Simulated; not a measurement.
An input for (SrTiO3)4/(SrHfO3)4 cubic perovskite (001) superlattice on SrHfO3 +2.0% (SrHfO3 held in this type, which need not be the stable form; untilted and non-polar, as the cell's symmetry holds it, where a distortion can lie lower):

Input:
```yaml
crystal:
  lattice:
    - [4.233384959, 0.0, 0.0]
    - [0.0, 4.233384959, 0.0]
    - [0.0, 0.0, 31.374768013]
  atoms:
    - { symbol: Sr, position: [0.0, 0.0, 0.0] }
    - { symbol: O, position: [0.5, 0.5, 0.0] }
    - { symbol: Ti, position: [0.5, 0.5, 0.059784] }
    - { symbol: O, position: [0.5, 0.0, 0.059784] }
    - { symbol: O, position: [0.0, 0.5, 0.059784] }
    - { symbol: Sr, position: [0.0, 0.0, 0.1195681] }
    - { symbol: O, position: [0.5, 0.5, 0.1195681] }
    - { symbol: Ti, position: [0.5, 0.5, 0.1793521] }
    - { symbol: O, position: [0.5, 0.0, 0.1793521] }
    - { symbol: O, position: [0.0, 0.5, 0.1793521] }
    - { symbol: Sr, position: [0.0, 0.0, 0.2391361] }
    - { symbol: O, position: [0.5, 0.5, 0.2391361] }
    - { symbol: Ti, position: [0.5, 0.5, 0.2989201] }
    - { symbol: O, position: [0.5, 0.0, 0.2989201] }
    - { symbol: O, position: [0.0, 0.5, 0.2989201] }
    - { symbol: Sr, position: [0.0, 0.0, 0.3587042] }
    - { symbol: O, position: [0.5, 0.5, 0.3587042] }
    - { symbol: Ti, position: [0.5, 0.5, 0.4184882] }
    - { symbol: O, position: [0.5, 0.0, 0.4184882] }
    - { symbol: O, position: [0.0, 0.5, 0.4184882] }
    - { symbol: Sr, position: [0.0, 0.0, 0.4782722] }
    - { symbol: O, position: [0.5, 0.5, 0.4782722] }
    - { symbol: Hf, position: [0.5, 0.5, 0.5434882] }
    - { symbol: O, position: [0.5, 0.0, 0.5434882] }
    - { symbol: O, position: [0.0, 0.5, 0.5434882] }
    - { symbol: Sr, position: [0.0, 0.0, 0.6087042] }
    - { symbol: O, position: [0.5, 0.5, 0.6087042] }
    - { symbol: Hf, position: [0.5, 0.5, 0.6739201] }
    - { symbol: O, position: [0.5, 0.0, 0.6739201] }
    - { symbol: O, position: [0.0, 0.5, 0.6739201] }
    - { symbol: Sr, position: [0.0, 0.0, 0.7391361] }
    - { symbol: O, position: [0.5, 0.5, 0.7391361] }
    - { symbol: Hf, position: [0.5, 0.5, 0.8043521] }
    - { symbol: O, position: [0.5, 0.0, 0.8043521] }
    - { symbol: O, position: [0.0, 0.5, 0.8043521] }
    - { symbol: Sr, position: [0.0, 0.0, 0.8695681] }
    - { symbol: O, position: [0.5, 0.5, 0.8695681] }
    - { symbol: Hf, position: [0.5, 0.5, 0.934784] }
    - { symbol: O, position: [0.5, 0.0, 0.934784] }
    - { symbol: O, position: [0.0, 0.5, 0.934784] }
basis:
  ecutwfc: 420
  ecutrho_ratio: 4
  xc_grid: 2
kpoints:
  mp_grid: { grid: [6, 6, 1] }
hamiltonian:
  xc: pbe
  dispersion: none
  pseudopotentials: { kind: paw }
scf:
  n_extra_bands: 25
  occupations: { method: fermi_dirac, width: 0.01 }
output:
  forces: true
  stress: true
  eigenstates:
    kpoints:
      - [0, 0, 0]
      - [0, 0, 0.5]
      - [0.5, 0.5, 0]
      - [0.5, 0, 0]
      - [0, 0.5, 0]
    e_range: [-4.0, 6.0]
    localisation: true
relax:
  f_tol: 0.02
  max_steps: 60
  cell: { fix: [a, b, angles], stress_tol: 0.08 }
```

The numbers are results of PBE (plane waves to 420 eV, PAW), not measurements. No spin–orbit coupling; the runs are not spin-polarised. Its k-point mesh 6×6×1, Fermi–Dirac width 0.01 eV.

Question: Write the closing report of this run, without the band table and long remarks, to eight decimals at most.

Answer: 
```
SCF converged after 6 iterations
Free energy (F): -114923.106112 eV
Harris-Foulkes:  -114923.106112 eV  (|F-HF|=4.37e-11)
Internal energy: -114923.106112 eV  (E = F + TS)
E sigma→0 (E₀):  -114923.106112 eV
Fermi energy:    10.128816 eV
--- Per-component energies (eV) ---
  E_band       = -1835.197384
  E_kinetic    = 8897.187034
  E_local      = -55808.970096  (includes V_loc(G=0)·N_el)
  E_nonlocal   = -2200.078761
  E_hartree    = 24268.000453
  E_xc         = -4753.433092
  E_vxc        = -5115.621448  (∫ρ·V_xc dr)
  E_paw        = -57232.971348  (= ΣΔE_a)
  E_vpaw       = 3856.226975  (= ΣTr[D̂ρ^β])
  E_aug_tail   = 0.058583  (compensation charges beyond the density's cutoff)
  E_ewald      = -28092.898888
  E_smearing   = 0.000000  (= −TS)
  E_closure    = 0.000000  (closes the sum)
  Σ components = -114923.106112   (vs F -114923.106112, Δ=0.00e0)
--- Forces (eV/Å), atoms counted from 1 ---
  atom   1  Sr     0.00000000     0.00000000    -0.00006530
  atom   2  O      0.00000000     0.00000000    -0.00064175
  atom   3  Ti     0.00000000     0.00000000    -0.00003500
  atom   4  O      0.00000000     0.00000000     0.00010027
  atom   5  O      0.00000000     0.00000000     0.00010027
  atom   6  Sr     0.00000000     0.00000000     0.00009217
  atom   7  O      0.00000000     0.00000000     0.00072167
  atom   8  Ti     0.00000000     0.00000000    -0.00065709
  atom   9  O      0.00000000     0.00000000     0.00022727
  atom  10  O      0.00000000     0.00000000     0.00022727
  atom  11  Sr    0.00000000    0.00000000     0.00000000
  atom  12  O      0.00000000    0.00000000     0.00000000
  atom  13  Ti     0.00000000     0.00000000     0.00065709
  atom  14  O      0.00000000     0.00000000    -0.00022727
  atom  15  O      0.00000000     0.00000000    -0.00022727
  atom  16  Sr     0.00000000     0.00000000    -0.00009217
  atom  17  O      0.00000000     0.00000000    -0.00072167
  atom  18  Ti     0.00000000     0.00000000     0.00003500
  atom  19  O      0.00000000     0.00000000    -0.00010027
  atom  20  O      0.00000000     0.00000000    -0.00010027
  atom  21  Sr     0.00000000     0.00000000     0.00006530
  atom  22  O      0.00000000     0.00000000     0.00064175
  atom  23  Hf     0.00000000     0.00000000    -0.00005405
  atom  24  O      0.00000000     0.00000000    -0.00000679
  atom  25  O      0.00000000     0.00000000    -0.00000679
  atom  26  Sr     0.00000000     0.00000000     0.00023722
  atom  27  O      0.00000000     0.00000000    -0.00047893
  atom  28  Hf     0.00000000     0.00000000    -0.00030937
  atom  29  O      0.00000000     0.00000000     0.00000699
  atom  30  O      0.00000000     0.00000000     0.00000699
  atom  31  Sr     0.00000000    0.00000000     0.00000000
  atom  32  O      0.00000000     0.00000000     0.00000000
  atom  33  Hf     0.00000000     0.00000000     0.00030937
  atom  34  O      0.00000000     0.00000000    -0.00000699
  atom  35  O      0.00000000     0.00000000    -0.00000699
  atom  36  Sr     0.00000000     0.00000000    -0.00023722
  atom  37  O      0.00000000     0.00000000     0.00047893
  atom  38  Hf     0.00000000     0.00000000     0.00005405
  atom  39  O      0.00000000     0.00000000     0.00000679
  atom  40  O      0.00000000     0.00000000     0.00000679
  max |Σ_I F_I| component: 2.66e-18 eV/Å
--- Stress (GPa, compression-positive) ---
      -12.148562       0.000000       0.000000
        0.000000     -12.148562       0.000000
        0.000000       0.000000       0.000587
  P = ⅓ Tr σ = -8.0988 GPa (-80.988 kbar)
--- Relaxed structure (7 steps of the walk, 6 accepted, 2 SCFs on fresh bases) ---
  F+E_penalty+E_count = -114923.10611243 eV   max|allowed force component| = 7.217e-4 eV/Å   (the final SCF, on the basis selected at the relaxed cell)
  cell:  # Å, volume = 567.1376 Å³
    - [4.23338496, 0.0, 0.0]
    - [0.0, 4.23338496, 0.0]
    - [0.0, 0.0, 31.64557104]
  atoms:
    - { symbol: Sr, position: [0.0, 0.0, 0.00129808] }
    - { symbol: O, position: [0.5, 0.5, -0.00045917] }
    - { symbol: Ti, position: [0.5, 0.5, 0.05878321] }
    - { symbol: O, position: [0.5, 0.0, 0.05896599] }
    - { symbol: O, position: [0.0, 0.5, 0.05896599] }
    - { symbol: Sr, position: [0.0, 0.0, 0.11996383] }
    - { symbol: O, position: [0.5, 0.5, 0.11924915] }
    - { symbol: Ti, position: [0.5, 0.5, 0.17907731] }
    - { symbol: O, position: [0.5, 0.0, 0.17913984] }
    - { symbol: O, position: [0.0, 0.5, 0.17913984] }
    - { symbol: Sr, position: [0.0, 0.0, 0.23913611] }
    - { symbol: O, position: [0.5, 0.5, 0.23913611] }
    - { symbol: Ti, position: [0.5, 0.5, 0.29919491] }
    - { symbol: O, position: [0.5, 0.0, 0.29913238] }
    - { symbol: O, position: [0.0, 0.5, 0.29913238] }
    - { symbol: Sr, position: [0.0, 0.0, 0.35830839] }
    - { symbol: O, position: [0.5, 0.5, 0.35902307] }
    - { symbol: Ti, position: [0.5, 0.5, 0.41948901] }
    - { symbol: O, position: [0.5, 0.0, 0.41930623] }
    - { symbol: O, position: [0.0, 0.5, 0.41930623] }
    - { symbol: Sr, position: [0.0, 0.0, 0.47697414] }
    - { symbol: O, position: [0.5, 0.5, 0.47873139] }
    - { symbol: Hf, position: [0.5, 0.5, 0.54446820] }
    - { symbol: O, position: [0.5, 0.0, 0.54434075] }
    - { symbol: O, position: [0.0, 0.5, 0.54434075] }
    - { symbol: Sr, position: [0.0, 0.0, 0.60851729] }
    - { symbol: O, position: [0.5, 0.5, 0.60905041] }
    - { symbol: Hf, position: [0.5, 0.5, 0.67417283] }
    - { symbol: O, position: [0.5, 0.0, 0.67412865] }
    - { symbol: O, position: [0.0, 0.5, 0.67412865] }
    - { symbol: Sr, position: [0.0, 0.0, 0.73913611] }
    - { symbol: O, position: [0.5, 0.5, 0.73913611] }
    - { symbol: Hf, position: [0.5, 0.5, 0.80409939] }
    - { symbol: O, position: [0.5, 0.0, 0.80414357] }
    - { symbol: O, position: [0.0, 0.5, 0.80414357] }
    - { symbol: Sr, position: [0.0, 0.0, 0.86975493] }
    - { symbol: O, position: [0.5, 0.5, 0.86922181] }
    - { symbol: Hf, position: [0.5, 0.5, 0.93380402] }
    - { symbol: O, position: [0.5, 0.0, 0.93393147] }
    - { symbol: O, position: [0.0, 0.5, 0.93393147] }
```

Cost: around 17 core-minutes (rough).
